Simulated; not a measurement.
# HgTe under a change: biaxial strain −1.50 %, plane normal [001], relaxed out of plane

Consider HgTe in the zinc blende structure (space group F-43m, No. 216; a = 6.510 Å). Axes: x, y, z lie along the cube axes.

The change: biaxial strain −1.50 %, plane normal [001], relaxed out of plane (Cartesian); in-plane vectors clamped, the third vector and the atoms free.

Calculations: PBEsol, scalar-relativistic without spin-orbit coupling. Γ-centred 9×9×9 mesh, Fermi–Dirac width 0.05 eV.

```json
[
 {"quantity": "volume per atom", "base": "34.48 Å³", "changed": "34.15 Å³", "shift": "-0.33 Å³"},
 {"quantity": "space group", "base": "F-43m (No. 216)", "changed": "I-4m2 (No. 119)", "shift": "–"},
 {"quantity": "shortest interatomic distance", "base": "2.819 Å", "changed": "2.811 Å", "shift": "-0.008 Å"},
 {"quantity": "energy relative to the base (free energy F)", "base": "0 meV/atom", "changed": "+1.9 meV/atom", "shift": "+1.9 meV/atom"},
 {"quantity": "pressure (mean of the normal stresses, compression positive)", "base": "0.0 GPa", "changed": "0.4 GPa", "shift": "+0.4 GPa"},
 {"quantity": "band gap", "base": "zero", "changed": "zero", "shift": "–"},
 {"quantity": "out-of-plane strain (rough)", "base": "–", "changed": "+2.08 %", "shift": "–"}
]
```

Final structure (turned so that z lies along the plane normal):

```
HgTe
1.0
    4.53406     0.00000     0.00000
    0.00000     4.53406     0.00000
    2.26703    -2.26703     3.32249
Hg Te
1 1
Direct
  0.00000   0.00000   0.00000
  0.75000   0.75000   0.50000
```

Cost of the whole job for the changed cell (relaxation, final SCF and bands): around 40 core-seconds (rough).

Without a gap, meshes like the base's 9×9×9 leave anisotropic stresses uncertain by several tenths of a GPa, and small strain energies with them. With Hg and Te present, leaving out spin-orbit coupling can change the band edges. Whether these cells are dynamically stable was not tested. The final runs are not spin-polarised. The zero or small gap of HgTe can change with the level of theory.
